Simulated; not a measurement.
For Sr2Sb (I4/mmm, No. 139), PBEsol (plane waves, PAW) gives:

| Property | Value |
|---|---|
| lattice parameter a | 4.957 Å |
| c axis length | 17.620 Å |
| formation enthalpy | -0.887 eV/atom |

Task: What does r²SCAN+rVV10 (plane waves, PAW) give for the same quantities?

Result: 
- lattice constant a: 5.008 Å (rises by 1.0 %)
- lattice parameter c: 17.743 Å (grows by 0.7 %)
- formation enthalpy: -1.060 eV/atom (moves by -0.173 eV/atom)

Changes are worked out from the printed values.

Unless a cell is named, each level is at its own relaxed cell (PBEsol 36.08, r²SCAN+rVV10 37.08 Å³/atom).

Levels without +SOC leave out spin–orbit coupling, which shifts energies and cells of such heavy elements.

The program's density-functional and Hartree–Fock values are scalar-relativistic unless marked +SOC, with PAW data made under PBE.
